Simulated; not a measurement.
## TiAl (0 0 1) on tetragonal HfO2 (0 0 1), 2 O added to 5 surface sites at each interface (film strained to the substrate, started from cuts of the bulks and a machine-learned relaxation; slabs Hf30O60 and Al24Ti16O4, which can lie off the formulas)

A periodic stack without vacuum, TiAl (0 0 1) on tetragonal HfO2 (0 0 1), 2 O added to 5 surface sites at each interface (film strained to the substrate, started from cuts of the bulks and a machine-learned relaxation; slabs Hf30O60 and Al24Ti16O4, which can lie off the formulas): substrate slab Hf30O60, film Al24Ti16O4, surface cells [[-2, 1], [-1, -2]] and [[-2, 2], [-2, -2]], film strained by +0.9 and +0.9 %, outermost planes O/O and Al/Al as cut, which need not be the usual terminations and can put a slab off its formula.

The start was prepared with a machine-learned potential, and the result is one local minimum, with the in-plane cell held and forces under 0.04 eV/Å; the film can end far from its bulk form.

Method: PBE (plane waves to 420 eV, PAW). No spin–orbit coupling; the runs are not spin-polarised; PBE gaps are too small against experiment. Its k-point mesh 3×3×1, Fermi–Dirac width 0.05 eV.

- interface area = 65.0 Å²
- period = 27.04 Å
- heights between the outermost atoms of the two slabs at the two interfaces = 0.64 and 0.09 Å (the added O counts with the film and is its outermost atom at both, so these are not metal–oxide spacings)
- Al–Hf contacts across the interfaces within 1.22 times the sum of covalent radii = 24, mean 3.30 Å
- Al–O contacts across the interfaces within 1.22 times the sum of covalent radii = 10, mean 1.90 Å
- Hf–O contacts across the interfaces within 1.22 times the sum of covalent radii = 4, mean 2.17 Å

```
CELL_PARAMETERS angstrom
      8.05868    -0.00055    -0.12240
      0.00007     8.05965    -0.03092
     -2.03741    -0.92295    27.07756
ATOMIC_POSITIONS crystal
  Hf 0.49179 0.49195 0.04413
  Hf 0.67684 0.09897 0.04145
  Hf 0.07662 0.32504 0.03527
  Hf 0.29571 0.92296 0.03458
  Hf 0.89991 0.71607 0.05164
  Hf 0.63706 0.78019 0.14030
  Hf 0.83021 0.37941 0.13459
  Hf 0.23661 0.57604 0.13930
  Hf 0.44436 0.16591 0.14220
  Hf 0.05924 0.98730 0.14117
  O  0.43104 0.69654 0.00638
  O  0.65003 0.33574 0.00568
  O  0.96884 0.53913 0.00188
  O  0.10027 0.08311 0.00660
  O  0.77020 0.88387 0.00622
  O  0.43470 0.66328 0.10714
  O  0.60165 0.28925 0.09931
  O  0.01182 0.50962 0.10165
  O  0.23343 0.09334 0.10066
  O  0.83706 0.89501 0.10724
  O  0.76847 0.59259 0.17736
  O  0.97975 0.20946 0.17020
  O  0.36045 0.38404 0.17346
  O  0.56705 0.98640 0.18204
  O  0.17126 0.79382 0.17721
  O  0.71191 0.59575 0.07964
  O  0.89351 0.21673 0.07240
  O  0.28596 0.40514 0.07242
  O  0.52196 0.97092 0.08514
  O  0.12937 0.79912 0.07650
  Hf 0.59320 0.49382 0.23502
  Hf 0.77706 0.09601 0.23984
  Hf 0.18504 0.29912 0.23470
  Hf 0.38269 0.89244 0.23960
  Hf 0.98422 0.69963 0.23704
  Hf 0.67280 0.88745 0.34077
  Hf 0.87714 0.49029 0.33796
  Hf 0.26942 0.68677 0.34038
  Hf 0.48185 0.28619 0.33517
  Hf 0.08149 0.08605 0.33645
  O  0.47778 0.69530 0.20369
  O  0.67727 0.29139 0.19709
  O  0.08615 0.50687 0.20158
  O  0.27266 0.09121 0.20028
  O  0.88531 0.90893 0.20395
  O  0.47252 0.75639 0.30494
  O  0.68916 0.34709 0.29940
  O  0.07890 0.55294 0.30069
  O  0.28090 0.15600 0.30155
  O  0.87172 0.95939 0.30482
  O  0.77646 0.68243 0.37674
  O  0.99221 0.28897 0.36977
  O  0.37252 0.47491 0.37085
  O  0.57606 0.08546 0.37611
  O  0.17278 0.88418 0.37726
  O  0.77993 0.63342 0.27433
  O  0.98537 0.22141 0.26954
  O  0.39113 0.42244 0.27031
  O  0.57408 0.03335 0.27685
  O  0.17509 0.83670 0.27615
  Hf 0.60653 0.59212 0.43694
  Hf 0.77371 0.18547 0.43622
  Hf 0.18894 0.39206 0.43147
  Hf 0.38918 0.99115 0.43828
  Hf 0.99624 0.79569 0.43691
  Hf 0.77394 0.83688 0.54379
  Hf 0.94802 0.44077 0.52592
  Hf 0.35309 0.65461 0.52705
  Hf 0.54096 0.24782 0.54118
  Hf 0.14603 0.03608 0.54256
  O  0.48168 0.78252 0.40269
  O  0.68644 0.38478 0.39767
  O  0.08382 0.59049 0.39705
  O  0.27947 0.17764 0.40153
  O  0.87412 0.98334 0.40178
  O  0.55822 0.75914 0.50341
  O  0.71622 0.36174 0.50127
  O  0.13637 0.54927 0.49554
  O  0.32567 0.15201 0.50736
  O  0.93479 0.95407 0.49993
  O  0.86431 0.61259 0.57453
  O  0.06433 0.27306 0.57120
  O  0.41935 0.47261 0.57247
  O  0.70493 0.07326 0.56769
  O  0.22146 0.80280 0.57081
  O  0.83438 0.65558 0.47460
  O  0.00192 0.27378 0.46641
  O  0.41535 0.47841 0.46780
  O  0.60173 0.07952 0.47362
  O  0.22557 0.85873 0.47575
  Al 0.84784 0.56189 0.64003
  Al 0.39480 0.54607 0.64139
  Al 0.62432 0.31684 0.65088
  Al 0.83152 0.07382 0.63236
  Al 0.12447 0.30624 0.64032
  Al 0.39035 0.08546 0.64240
  Al 0.60665 0.81725 0.64405
  Al 0.15614 0.84057 0.63431
  Ti 0.90350 0.31709 0.71138
  Ti 0.40150 0.32459 0.71930
  Ti 0.64858 0.07304 0.71745
  Ti 0.89276 0.82583 0.71681
  Ti 0.15729 0.08149 0.71861
  Ti 0.39903 0.82700 0.71674
  Ti 0.64807 0.57788 0.71737
  Ti 0.14935 0.57433 0.71041
  Al 0.92132 0.58205 0.78941
  Al 0.42228 0.58619 0.78882
  Al 0.67770 0.33485 0.79002
  Al 0.91786 0.08830 0.78927
  Al 0.16705 0.33736 0.78906
  Al 0.42672 0.08410 0.79044
  Al 0.67095 0.83518 0.79068
  Al 0.16911 0.83085 0.78801
  Ti 0.94519 0.34502 0.86678
  Ti 0.44736 0.34361 0.86209
  Ti 0.70040 0.09881 0.86844
  Ti 0.93702 0.84745 0.86292
  Ti 0.18960 0.09505 0.85937
  Ti 0.44508 0.84315 0.86222
  Ti 0.68613 0.59046 0.86872
  Ti 0.19822 0.58855 0.85895
  Al 0.94224 0.61391 0.93795
  Al 0.45788 0.63356 0.93837
  Al 0.69368 0.34994 0.94039
  Al 0.99580 0.09810 0.93986
  Al 0.25031 0.34430 0.94094
  Al 0.45426 0.08579 0.93126
  Al 0.71876 0.86481 0.93636
  Al 0.20479 0.84979 0.92579
  O  0.98130 0.95400 0.59824
  O  0.00518 0.71624 0.66151
  O  0.09694 0.48728 0.91430
  O  0.45182 0.07459 0.99856
```
